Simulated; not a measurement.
A structure of CdI2 on CdI2 (CdI2 octahedral (1T); facing atoms over hollows or bridges) off equilibrium:

```
CELL_PARAMETERS angstrom
      4.24647     0.00000     0.00000
     -2.12323     3.67755     0.00000
      0.00000     0.00000    28.18000
ATOMIC_POSITIONS crystal
  I  0.66667 0.33333 0.31938
  Cd 0.00000 0.00000 0.38041
  I  0.33333 0.66667 0.44145
  I  0.83333 0.83333 0.55855
  Cd 0.16667 0.50000 0.61959
  I  0.50000 0.16667 0.68062
```

All values below come from PBE+D3(BJ) (plane waves to 420 eV, PAW). No spin–orbit coupling. Its k-point mesh 9×9×1, Fermi–Dirac width 0.01 eV. A dipole correction is on.

What forces act on the atoms (eV/Å, in the order given)?


```tsv
atom	Fx	Fy	Fz
I1	-0.003	-0.005	-0.071
Cd2	0.006	-0.002	0.008
I3	-0.085	-0.033	-0.057
I4	0.085	0.033	0.057
Cd5	-0.006	0.002	-0.008
I6	0.003	0.005	0.071
```
